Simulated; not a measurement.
InP (Imm2), PBE with spin-orbit coupling, rigid bands: Condition of this run: uniaxial stress along [110] of -1 GPa (compression positive) (the target of the relaxation). band gap 0.58 eV, N_c = 3.44e17 cm⁻³ and N_v = 1.27e19 cm⁻³ at 300 K, conductivity masses along x (a = (0.02, 2.96, 2.92) Å; b = (2.96, 0.02, 2.92) Å; c = (2.97, 2.97, 0.00) Å) of 0.0631 mₑ (electrons) and 0.547 mₑ (holes). Take k_BT = 0.02585 eV.

### Question
What built-in voltage has an abrupt junction with N_A = 1e16 and N_D = 1e17 cm⁻³, all dopants ionised?

### Answer
V_bi = E_g/e − (k_BT/e) ln(N_c N_v/(N_A N_D)) = 0.58 − 0.02585 × 8.38 = 0.36 V. It follows the computed gap one for one.

### Question
What thermal injection velocity √(2k_BT/πm) limits a ballistic channel along the direction named?

### Answer
2.14e7 cm/s for electrons and 7.27e6 cm/s for holes, a ratio of √(m_h/m_e) = 2.94, for dilute carriers.

### Question
A film of it is 8 nm thick, with its normal along the direction named. Estimate the confinement energies in an infinite well.

### Answer
ħ²π²/(2m t²) = 0.376 eV·nm²/(m/mₑ × t²) gives 93.1 meV for electrons and 10.7 meV for holes, so the gap would widen to about 0.68 eV. Finite barriers and nonparabolic bands lower this, and with several valleys or bands the heaviest mass along the normal sets the lowest level, not this average.

Rigid, parabolic bands with the computed gap; masses take one relaxation time for all states. Geometry: cell and atoms relaxed with PBEsol.
